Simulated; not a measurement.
## How well does each level of theory give the lattice parameter a of AlB2-type AlB₂?

Reference value: 3.006 Å (measured, 300 K, no zero-point or thermal correction, Al-deficient sample, Al0.89B2; as tabulated in Loa et al. (2002), arXiv:cond-mat/0206051).

### Question
What do LDA, PBE, PBEsol-D3(BJ), r²SCAN, Hartree–Fock give, and how far is each from the reference?

### Answer

| level (code) | value (Å) | difference (%) |
|---|---|---|
| LDA | 2.974 | -1.06 |
| PBE | 3.007 | +0.03 |
| PBEsol-D3(BJ) | 2.976 | -1.00 |
| r²SCAN | 2.993 | -0.43 |
| Hartree–Fock | 3.016 | +0.33 |

The reference is not for a static lattice or low temperature, so close values are not ranked against it.

The reference isn't brought to a static lattice, while the calculations are for one, so the differences are not the levels' errors alone.  Cutoffs and k meshes differ between the levels. The program's density-functional and Hartree–Fock values are scalar-relativistic unless marked +SOC, with PAW data made under PBE.

Differences are worked out from the printed values.

The program is a code for electronic structure.
